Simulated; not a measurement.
Step 7 of a relaxation of a melt-quenched model of amorphous Si₂₄O₄₈W. It is a model cell: composition and starting density were chosen by hand, and all elements were melted together.

```xyz
73
Lattice="10.0686 -0.1081 -0.0625 -0.1081 10.3040 -0.2104 -0.0625 -0.2104 10.6490" Properties=species:S:1:pos:R:3 pbc="T T T"
Si     7.1752     7.8293     8.5166
Si     4.4548     7.1894     9.7536
Si     5.8346     2.4864     3.8430
Si     3.3721     3.0633     7.7887
Si     1.8286     2.8856    10.2091
Si     4.2941     4.1489    10.2678
Si     2.1498     8.0251     7.9412
Si     1.6088     0.7141     7.1289
Si     3.7195     4.5221     4.9783
Si     1.2157     0.8235     4.1585
Si     7.2654     7.3249     4.0693
Si     0.7225     3.9477     4.0471
Si     0.8308     0.3848     9.4049
Si     0.6115     5.9119     9.5420
Si    10.0125     8.4832     2.9296
Si     8.1750     5.0766     7.9994
Si     4.1282     0.0309     4.0232
Si     7.5367     1.6020     1.3869
Si     9.5906     3.6262     1.3425
Si     4.8524     7.9846     2.1702
Si     7.9439     4.3970     5.0754
Si     8.7222     9.2189     0.3146
Si     7.1576     4.0202    -0.0510
Si     7.3402     9.6481     6.0607
O      4.1228     6.1034     4.9992
O      3.2695     8.1041     9.1209
O      5.6682     7.2862     8.6885
O      9.7065     4.8755     8.4818
O      1.3651     8.0001     3.5472
O      7.9865     6.6711     7.7224
O      5.1906     1.1647     4.5644
O      5.6869     4.3982     0.5468
O      7.2555     9.2304     7.6847
O      7.8422     8.0100     9.9981
O      9.5558     4.4449     4.8325
O      0.5185     4.3927     2.4899
O      1.6162     9.6899     8.0470
O      7.2896     5.7332     4.4266
O      3.7852     3.9614     6.5218
O      9.7247     9.8388    10.0146
O      5.0092     7.9416     0.5309
O      0.3883     3.3761     0.0732
O      6.3192     7.5309     2.7661
O      6.2595     1.9828     2.3330
O      0.7058     2.3453     4.2435
O      1.1293     0.2351     5.7013
O      3.1017     3.7062     0.4599
O      7.2258     2.1621    10.5920
O      2.9901     1.5613     7.1989
O      1.9411     1.2287    10.2352
O      0.0393    10.2251     3.1385
O      2.4414     7.6507     6.4453
O      8.3541     4.6123     0.9125
O      7.8000     0.0014     1.1943
O      0.3757     1.2818     8.0933
O      2.0287     3.4804     8.6691
O      0.8664     7.2329     8.5581
O      4.6419     9.5909     2.5001
O      3.9015     5.6502     9.7896
O      7.7338     4.2773     6.6727
O      4.5447     3.1748     8.9320
O      9.6098     8.3127     1.3396
O      2.1531     4.5162     4.5241
O      7.1788     4.5039     9.1496
O      8.9336     2.2574     1.9604
O      6.7739     8.2363     5.3422
O      4.6844     3.6631     3.9734
O      8.7986     7.8309     3.7774
O      3.6199     7.0184     2.5758
O      7.2140     3.0574     4.4940
O      3.5984     9.3147     5.0235
O      2.7301     0.8028     3.5763
W      2.9927     7.5148     4.4368
```

All values below come from PBE, scalar-relativistic without spin-orbit coupling (plane waves to 420 eV, PAW). Sampling: the zone centre alone; Fermi-Dirac width 0.02 eV; no spin polarisation.

Question: Predict the force on each atom.

Answer: 
```json
[
 {"atom": "Si1", "Fx": "-0.04", "Fy": "-0.07", "Fz": "-0.03"},
 {"atom": "Si2", "Fx": "0.01", "Fy": "0.06", "Fz": "-0.05"},
 {"atom": "Si3", "Fx": "-0.01", "Fy": "0.03", "Fz": "-0.02"},
 {"atom": "Si4", "Fx": "0.01", "Fy": "0.02", "Fz": "0.11"},
 {"atom": "Si5", "Fx": "0.03", "Fy": "0.02", "Fz": "-0.01"},
 {"atom": "Si6", "Fx": "0.00", "Fy": "0.05", "Fz": "0.04"},
 {"atom": "Si7", "Fx": "0.03", "Fy": "-0.24", "Fz": "-0.18"},
 {"atom": "Si8", "Fx": "0.06", "Fy": "-0.15", "Fz": "0.04"},
 {"atom": "Si9", "Fx": "-0.02", "Fy": "0.04", "Fz": "0.08"},
 {"atom": "Si10", "Fx": "-0.01", "Fy": "0.15", "Fz": "0.08"},
 {"atom": "Si11", "Fx": "0.03", "Fy": "0.11", "Fz": "-0.07"},
 {"atom": "Si12", "Fx": "0.03", "Fy": "0.05", "Fz": "0.05"},
 {"atom": "Si13", "Fx": "0.04", "Fy": "-0.10", "Fz": "0.07"},
 {"atom": "Si14", "Fx": "0.02", "Fy": "0.01", "Fz": "-0.13"},
 {"atom": "Si15", "Fx": "0.00", "Fy": "-0.13", "Fz": "0.08"},
 {"atom": "Si16", "Fx": "0.05", "Fy": "0.09", "Fz": "-0.07"},
 {"atom": "Si17", "Fx": "-0.07", "Fy": "-0.28", "Fz": "-0.08"},
 {"atom": "Si18", "Fx": "0.02", "Fy": "-0.01", "Fz": "-0.06"},
 {"atom": "Si19", "Fx": "-0.03", "Fy": "0.01", "Fz": "0.02"},
 {"atom": "Si20", "Fx": "-0.07", "Fy": "-0.01", "Fz": "-0.15"},
 {"atom": "Si21", "Fx": "0.05", "Fy": "0.03", "Fz": "0.02"},
 {"atom": "Si22", "Fx": "-0.05", "Fy": "-0.01", "Fz": "-0.09"},
 {"atom": "Si23", "Fx": "-0.03", "Fy": "0.01", "Fz": "-0.03"},
 {"atom": "Si24", "Fx": "-0.15", "Fy": "-0.15", "Fz": "0.08"},
 {"atom": "O25", "Fx": "0.11", "Fy": "-0.14", "Fz": "0.08"},
 {"atom": "O26", "Fx": "-0.07", "Fy": "-0.01", "Fz": "-0.08"},
 {"atom": "O27", "Fx": "0.01", "Fy": "0.01", "Fz": "-0.02"},
 {"atom": "O28", "Fx": "-0.01", "Fy": "0.01", "Fz": "0.05"},
 {"atom": "O29", "Fx": "-0.19", "Fy": "0.03", "Fz": "-0.11"},
 {"atom": "O30", "Fx": "-0.06", "Fy": "0.02", "Fz": "0.00"},
 {"atom": "O31", "Fx": "0.09", "Fy": "0.03", "Fz": "0.07"},
 {"atom": "O32", "Fx": "-0.03", "Fy": "-0.01", "Fz": "-0.01"},
 {"atom": "O33", "Fx": "0.08", "Fy": "0.10", "Fz": "-0.12"},
 {"atom": "O34", "Fx": "0.07", "Fy": "0.02", "Fz": "0.06"},
 {"atom": "O35", "Fx": "-0.03", "Fy": "-0.05", "Fz": "0.00"},
 {"atom": "O36", "Fx": "-0.04", "Fy": "-0.01", "Fz": "0.01"},
 {"atom": "O37", "Fx": "-0.05", "Fy": "0.13", "Fz": "0.03"},
 {"atom": "O38", "Fx": "-0.02", "Fy": "0.00", "Fz": "0.10"},
 {"atom": "O39", "Fx": "-0.02", "Fy": "0.05", "Fz": "-0.14"},
 {"atom": "O40", "Fx": "0.02", "Fy": "0.04", "Fz": "-0.04"},
 {"atom": "O41", "Fx": "0.02", "Fy": "0.01", "Fz": "0.12"},
 {"atom": "O42", "Fx": "0.03", "Fy": "0.01", "Fz": "0.00"},
 {"atom": "O43", "Fx": "0.09", "Fy": "0.01", "Fz": "0.08"},
 {"atom": "O44", "Fx": "0.03", "Fy": "0.00", "Fz": "0.06"},
 {"atom": "O45", "Fx": "-0.03", "Fy": "-0.06", "Fz": "-0.04"},
 {"atom": "O46", "Fx": "0.04", "Fy": "0.03", "Fz": "-0.02"},
 {"atom": "O47", "Fx": "-0.02", "Fy": "0.00", "Fz": "0.00"},
 {"atom": "O48", "Fx": "0.01", "Fy": "0.01", "Fz": "-0.01"},
 {"atom": "O49", "Fx": "-0.02", "Fy": "0.00", "Fz": "-0.04"},
 {"atom": "O50", "Fx": "-0.02", "Fy": "-0.03", "Fz": "-0.03"},
 {"atom": "O51", "Fx": "0.02", "Fy": "-0.01", "Fz": "-0.02"},
 {"atom": "O52", "Fx": "-0.05", "Fy": "0.06", "Fz": "0.28"},
 {"atom": "O53", "Fx": "0.01", "Fy": "-0.03", "Fz": "0.04"},
 {"atom": "O54", "Fx": "0.00", "Fy": "0.01", "Fz": "0.03"},
 {"atom": "O55", "Fx": "0.01", "Fy": "0.06", "Fz": "-0.05"},
 {"atom": "O56", "Fx": "-0.04", "Fy": "-0.02", "Fz": "0.02"},
 {"atom": "O57", "Fx": "0.01", "Fy": "0.04", "Fz": "-0.01"},
 {"atom": "O58", "Fx": "0.01", "Fy": "0.11", "Fz": "0.10"},
 {"atom": "O59", "Fx": "0.01", "Fy": "-0.04", "Fz": "0.00"},
 {"atom": "O60", "Fx": "0.04", "Fy": "-0.02", "Fz": "0.02"},
 {"atom": "O61", "Fx": "-0.02", "Fy": "-0.05", "Fz": "-0.03"},
 {"atom": "O62", "Fx": "-0.03", "Fy": "0.07", "Fz": "0.01"},
 {"atom": "O63", "Fx": "0.09", "Fy": "-0.02", "Fz": "-0.08"},
 {"atom": "O64", "Fx": "-0.05", "Fy": "-0.05", "Fz": "0.06"},
 {"atom": "O65", "Fx": "0.00", "Fy": "0.00", "Fz": "0.01"},
 {"atom": "O66", "Fx": "0.07", "Fy": "0.01", "Fz": "-0.05"},
 {"atom": "O67", "Fx": "0.00", "Fy": "-0.05", "Fz": "0.00"},
 {"atom": "O68", "Fx": "0.03", "Fy": "-0.10", "Fz": "-0.02"},
 {"atom": "O69", "Fx": "-0.11", "Fy": "-0.02", "Fz": "0.10"},
 {"atom": "O70", "Fx": "-0.02", "Fy": "-0.01", "Fz": "-0.05"},
 {"atom": "O71", "Fx": "0.02", "Fy": "-0.06", "Fz": "-0.08"},
 {"atom": "O72", "Fx": "-0.02", "Fy": "0.03", "Fz": "0.00"},
 {"atom": "W73", "Fx": "0.13", "Fy": "0.35", "Fz": "-0.01"}
]
```
(forces in eV/Å)
